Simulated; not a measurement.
Base system: Ag in the fcc (Cu type) structure (space group Fm-3m, No. 225; a = 4.001 Å; relaxed with 0.1 eV smearing). Axes: x, y, z lie along the cube axes.

Level of theory: DFT with LDA, PAW potentials and a 420 eV plane-wave cutoff, spin-orbit coupling left out.

Base values:

The shortest interatomic distance is 2.829 Å.

Modification: tensor shear ε_xy = +0.86 % (engineering shear γ = 0.0172), atoms relaxed at fixed cell.

Task: How does this affect the stress?

Result: The stress (xx, yy, zz, yz, xz, xy; compression positive) is (0.1, 0.1, 0.0, 0.0, 0.0, -1.1) GPa.

Task: What does the calculation give for the energy relative to the base after the change?

Result: The energy grows by 0.9 meV/atom.

The cells carry an imposed strain or load. No phonon test of stability was made.
